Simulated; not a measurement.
This concerns the energy of the reaction as written. Reaction: 2 Se (P3₁21) + 2 Sn (white tin) → cell A. A negative value means that the right-hand side lies lower.

Cell A: a layer of SnSe (Pnma), 4 atoms, rectangular cell of 4.17 × 4.39 Å (18.3 Å²), symmetry Pmn2₁, 2.8 Å thick under 16 Å of vacuum, in-plane vectors held at the crystal's; planes from bottom to top: SnSe × 2; all atoms within 0.5 Å of the crystal's sites, so no reconstruction; spin state with PBE: run without spin, k-point mesh 7×6×1.
```xyz
4
Lattice="4.1665 0.0000 0.0000 0.0000 4.3897 0.0000 0.0000 0.0000 18.9361" Properties=species:S:1:pos:R:3 pbc="T T T"
Sn     3.1248     4.0121    10.8729
Sn     1.0416     1.8172     8.0631
Se     1.0416     2.0220    10.7744
Se     3.1248    -0.1728     8.1616
```

Reference: Se (P3₁21), 3 atoms in the cell, k-point mesh 12×12×8 on the run's own vectors. Conventional cell: a = b = 4.066 Å, c = 5.131 Å, α = β = 90.00°, γ = 120.00°.

Reference: Sn (white tin, I4₁/amd), 2 atoms in the cell, k-point mesh 22×22×22 on the run's own vectors. Conventional cell: a = 5.8626 Å, b = 5.8626 Å, c = 3.1683 Å, α = 90.00°, β = 90.00°, γ = 90.00°.

All numbers come from an electronic-structure code, plane waves with PAW, the program's default PAW set, cutoff 420 eV, 500 eV for r2SCAN. The structures are at rest with PBE+D3(BJ), within the held lattices; other levels are single points on them. HSE06 runs on coarser k-point meshes, mended by the PBE difference between the two meshes. Some cells are metallic or hold partly filled levels, where a hybrid on a coarse mesh is less sure. Neutral cells; Fermi-Dirac smearing of at most 0.10 eV in the solids, energies taken to zero width. The lattices are those relaxed with PBE+D3(BJ), so at other levels the solids can be strained, which adds to the spread. A dispersion term (D3(BJ), or D4 for r2SCAN) was computed beside these levels and is taken off wherever the name lacks it. Nuclei at rest; no vibrational terms. Spin-orbit coupling is left out.

Problem. Give the value at the level r2SCAN.

Solution. -1.81 eV, for 2 Se (P3₁21) + 2 Sn (white tin) → cell A.

Problem. List the value at the remaining levels and say how far they part.

Solution. 
```csv
Functional,value (eV),less r2SCAN
PBE,-1.71,0.10
PBE+D3(BJ),-1.16,0.65
r2SCAN+D4,-1.59,0.22
HSE06,-1.87,-0.06
```

The levels span 0.71 eV, from HSE06 (-1.87) to PBE+D3(BJ) (-1.16).
